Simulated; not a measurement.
## Short convergence ladders for the (001) slab of MgO (cut from a parent of space group no. 225; 8 atoms in the cell)

```
CELL_PARAMETERS angstrom
      2.96799     0.00000     0.00000
     -2.96799     2.96799     0.00000
      0.00000     0.00000    20.29598
ATOMIC_POSITIONS crystal
  Mg 0.00000 0.00000 0.44830
  Mg 0.00000 0.50000 0.34490
  Mg 0.00000 0.00000 0.65510
  Mg 0.00000 0.50000 0.55171
  O  0.00000 0.50000 0.44830
  O  0.00000 0.00000 0.34490
  O  0.00000 0.50000 0.65510
  O  0.00000 0.00000 0.55171
```

Base method: PBE (plane waves, PAW).

Base settings: basis.ecutwfc = 420 eV; kpoints.mp_grid.grid = 10 10 1; hamiltonian.xc = pbe; hamiltonian.pseudopotentials = {kind: paw} (the program's default PAW files); scf.occupations.method = fermi_dirac; scf.occupations.width = 0.02 eV.

The count of work is k-points × plane waves × bands × iterations; it is no time. 

**The k-point mesh**

Only quantities that move along the ladder and can be compared are tabulated.

```csv
kpoints.mp_grid.grid,free energy less the last step's (meV/atom),largest difference of a force vector from the last step's (eV/Å),gap on the mesh (eV),count of work / last
3 3 1,17.60,0.029,3.317,0.025
4 4 1,2.78,0.006,3.338,0.050
5 5 1,0.51,0.001,3.342,0.050
6 6 1,0.13,0.000,3.344,0.083
7 7 1,0.02,0.000,3.344,0.083
8 8 1,0.02,0.000,3.344,0.12
10 10 1,0.01,0.000,3.344,0.17
11 11 1,0.00,0.000,3.344,0.17
13 13 1,-0.01,0.000,3.344,0.23
15 15 1,-0.01,0.000,3.344,0.30
18 18 1,-0.01,0.000,3.344,0.46
21 21 1,0.00,0.000,3.344,0.55
25 25 1,0.00,0.000,3.344,0.76
29 29 1,0.00,0.000,3.344,1.0
```

Coarsest kpoints.mp_grid.grid that holds the free energy within 2 meV/atom of the last step, with all finer ones: 5 5 1, at 0.050 of the last step's count of work; the step before is off by 2.8 meV/atom.

Coarsest kpoints.mp_grid.grid that holds the forces within 0.01 eV/Å of the last step, with all finer ones: 4 4 1, at 0.050 of the last step's count of work; the step before is off by 0.029 eV/Å.

**The depth of the slab**

On a (001) slab of MgO (cut from a parent of space group no. 225; 4 atoms in the cell), and deeper slabs.

The mesh stays at the base's, so the ladder's end is converged at best in this setting alone.

Only quantities that move along the ladder and can be compared are tabulated.

| atoms | gap on the mesh (eV) | count of work / last |
|---|---|---|
| 4 | 3.149 | 0.049 |
| 8 | 3.344 | 0.14 |
| 12 | 3.393 | 0.25 |
| 16 | 3.400 | 0.39 |
| 20 | 3.398 | 0.57 |
| 24 | 3.395 | 0.77 |
| 28 | 3.392 | 1.0 |

Smallest size that holds the gap on the mesh within 0.02 eV of the last step, with all finer ones: 12, at 0.25 of the last step's count of work; the step before is off by 0.047 eV.

On the base run: the starting cell has typed, rounded lattice constants, without a prior relaxation at this level. The slab is cut from that crystal, and its faces are unrelaxed. Its lattice was rescaled by up to half a per cent. Spin polarisation is off, though cut faces can carry moments; a gap of a slab can lie between surface states.

Keys are those of the program.
